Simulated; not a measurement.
Nb3Au: pressure series

Consider Nb3Au in the A15 (Cr3Si type) structure (space group Pm-3n, No. 223; a = 5.1743 Å).

Cell and atoms are relaxed at each pressure.

Calculations: PBEsol (PAW, without spin-orbit coupling).

Notes on the quantities. enthalpy: H = E + PV relative to the base's energy.

```
variant                enthalpy  shortest interatomic distance      density
----------------  -------------  -----------------------------  -----------
base                          –                       258.7 pm  11.40 g/cm³
pressure 0.3 GPa  +0.03 eV/atom                       258.6 pm  11.42 g/cm³
pressure 0.7 GPa  +0.08 eV/atom                            ___  11.44 g/cm³
pressure 1.5 GPa  +0.16 eV/atom                       258.1 pm  11.49 g/cm³
pressure 3 GPa    +0.32 eV/atom                       257.5 pm  11.57 g/cm³
pressure 5 GPa    +0.53 eV/atom                            ___  11.68 g/cm³
pressure 7.5 GPa  +0.80 eV/atom                       255.7 pm  11.81 g/cm³
pressure 10 GPa   +1.06 eV/atom                       254.9 pm  11.93 g/cm³
```

Task: What belongs in the blanks?

Result: 
- pressure 0.7 GPa, shortest interatomic distance: 258.4 pm
- pressure 5 GPa, shortest interatomic distance: 256.7 pm

Load acts through the strain it causes; cell and atoms are relaxed under it. Whether these cells are dynamically stable was not tested. Competing high-pressure phases were not computed. All final runs are without spin polarisation.
